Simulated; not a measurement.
The parent structure is CsPbCl$_{3}$ in the cubic perovskite structure (space group Pm-3m, No. 221; a = 5.619 Å). Axes: x, y, z lie along the cube axes.

Calculations: PBEsol (PAW, scalar-relativistic without spin-orbit coupling).

Modification: the cell is compressed by 3.00 % along z with no lateral relaxation, atoms relaxed at fixed cell.

### Question
Predict the stress tensor and what it implies for the stiffness.

### Answer
Stress of the strained cell less that of the base (GPa, compression positive):
```
   0.26    0.00    0.00
   0.00    0.26    0.00
   0.00    0.00    2.12
```

Then −Δσ_ii/ε with ε = -0.0300 gives secant stiffness values (nonlinear terms included at this strain): C33 ≈ 71 GPa, C13 ≈ 8.6 GPa and C23 ≈ 8.6 GPa.

As a check, the harmonic strain energy −½ V₀ Δσ:ε is 7.0 meV/atom; the computed energy rise is 6.6 meV/atom.

Stability against distortions was not tested. Many cubic perovskites are stable only at high temperature; tilts and polar distortions were not tested. This is not the structure that CsPbCl3 has at room temperature and ambient pressure.
